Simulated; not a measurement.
# Computed paths: interstitial Cu in chalcopyrite CuInS2, charge state +1

Defect: interstitial Cu in chalcopyrite CuInS2, charge state +1. Level of theory: PBE, PAW (plane waves to 420 eV).

64-site cell at the relaxed PBE lattice, one k-point at (0.250, 0.250, 0.250), smearing 0.05 eV, spin-restricted, no finite-size correction. Energies are static. PBE gaps are too small, and in this host the defect's levels may merge with the bands. The charge state is imposed; whether it is stable for some Fermi level was not computed. Sites that were not tried may lie lower.

Barriers: single points on a 2×2×2 k-point mesh shifted by half a step at the bands' geometries.

```tsv
Route	Start site over the lowest site run (eV)	Hop (Å)	Forward barrier (eV)	Backward barrier (eV)	Neighbours at the start	Neighbours at the saddle	Saddle order	Forward, on the band's own sampling (eV)
a concerted move, in which Cu travels most	0.04	1.59	0.07	0.11	Cu at 2.41; 2 S at 2.14 Å	Cu at 2.40, Cu at 2.74; S at 2.14, S at 2.18 Å	not checked	0.07
a concerted move, in which Cu travels most	0.00	2.02	0.15	0.15	Cu at 2.42, Cu at 2.67; S at 2.16, S at 2.21 Å	Cu at 2.38, Cu at 2.60; S at 2.20, S at 2.32, S at 2.72 Å	not checked	0.14
```

Paths come from CI-NEB runs.   A further band (a concerted move, in which Cu travels most, 1.87 Å) gave 0.089 eV forward on its own sampling, 0.13 eV above the lowest site run, but a shoulder points to a second hump between its images, so it is not taken as a result.
